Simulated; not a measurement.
The reference is MgS in the rock salt structure (space group Fm-3m, No. 225).

```yaml
crystal:
  lattice:
    - [0.00000, 2.61484, 2.61484]
    - [2.61484, 0.00000, 2.61484]
    - [2.61484, 2.61484, 0.00000]
  atoms:
    - { symbol: Mg, position: [0.00000, 0.00000, 0.00000] }
    - { symbol: S, position: [0.50000, 0.50000, 0.50000] }
```

Cartesian axes are those of the cell as printed.

Computed with PBE, spin-orbit coupling left out.

Base values:

| Quantity | Result |
|---|---|
| Valence-band top at Γ | 0.00, 0.00, 0.00 eV |
| Electron mass | 0.52 mₑ along k, 0.29 mₑ across (at X) |
| Volume per atom | 17.88 Å³ |

Perturbation: biaxial strain +3.00 %, plane normal [001], relaxed out of plane (Cartesian); in-plane vectors clamped, the third vector and the atoms free.

What happens to the valence-band top at Γ, electron mass, energy relative to the base and volume per atom?

The valence-band top at Γ (three highest levels, from the VBM) changes from 0.00, 0.00, 0.00 eV to 0.00, 0.00, -0.22 eV; the electron mass becomes 0.47 mₑ along k, 0.31 mₑ across (at X) (base: 0.52 mₑ along k, 0.29 mₑ across (at X)); the energy rises by 14 meV/atom; the volume per atom rises by 0.77 Å³ (17.88 Å³ → 18.65 Å³).

The levels and masses belong to the bands next to the band gap. Effective masses come from finite differences of ±0.01 Å⁻¹. Along k means along the line from Γ to the band edge. Stability against distortions was not tested.
